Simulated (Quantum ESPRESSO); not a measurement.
Density of states of BaTiO3 (P4mm, 5 atoms in the cell).

```yaml
crystal:
  lattice:
    - [3.91776, 0.00000, 0.00000]
    - [0.00000, 3.91776, 0.00000]
    - [0.00000, 0.00000, 4.02799]
  atoms:
    - { symbol: Ba, position: [0.50000, 0.50000, 0.58254] }
    - { symbol: Ti, position: [0.00000, 0.00000, 0.10004] }
    - { symbol: O, position: [0.00000, 0.50000, 0.06422] }
    - { symbol: O, position: [0.50000, 0.00000, 0.06422] }
    - { symbol: O, position: [0.00000, 0.00000, 0.54897] }
```

Level of theory: PBE, GBRV 1.5 ultrasoft (PBE) pseudopotentials (plane waves; Quantum ESPRESSO 7.5).

SCF settings: ecutwfc = 50 Ry; ecutrho = 400 Ry; occupations = fixed; potentials = {Ba: ba_pbe_v1.uspp.F.UPF, Ti: ti_pbe_v1.4.uspp.F.UPF, O: o_pbe_v1.2.uspp.F.UPF}; K_POINTS = automatic 7 7 7 0 0 0; nbnd = 24; conv_thr = 1e-10 Ry; mixing_beta = 0.7. Keys of the DOS step: nscf.calculation = nscf; nscf.verbosity = high; nscf.occupations = tetrahedra_opt; nscf.nbnd = 28; nscf.startingwfc = random; nscf.diago_thr_init = 1e-06; nscf.diagonalization = cg; nscf.K_POINTS = automatic 14 14 14 0 0 0; dos.x.fildos = dos.dat; dos.x.Emin = -15 eV; dos.x.Emax = 30 eV; dos.x.DeltaE = 0.1 eV.

The starting cell comes from a database of computed structures (which also holds hypothetical and non-ambient phases and stackings), without a prior relaxation at this level. Its lattice was rescaled by a random factor within 2.5 % of one.

Total DOS (both spins), as means of the tabulated values in each energy bin; the zero is the program's Fermi level, which lies inside the gap and not at the valence band's top, and the curve is cut to this window:

(E (eV), states/eV/cell): (-7.75, 0.00); (-7.25, 0.00); (-6.75, 0.00); (-6.25, 0.44); (-5.75, 3.46); (-5.25, 4.02); (-4.75, 4.82); (-4.25, 5.94); (-3.75, 2.65); (-3.25, 2.64); (-2.75, 6.27); (-2.25, 4.24); (-1.75, 0.51); (-1.25, 0.00); (-0.75, 0.00); (-0.25, 0.00); (0.25, 0.11); (0.75, 1.03); (1.25, 1.98); (1.75, 3.21); (2.25, 4.68); (2.75, 0.92); (3.25, 1.32)

The gap on the DOS step's 14 14 14 mesh is 1.94 eV.
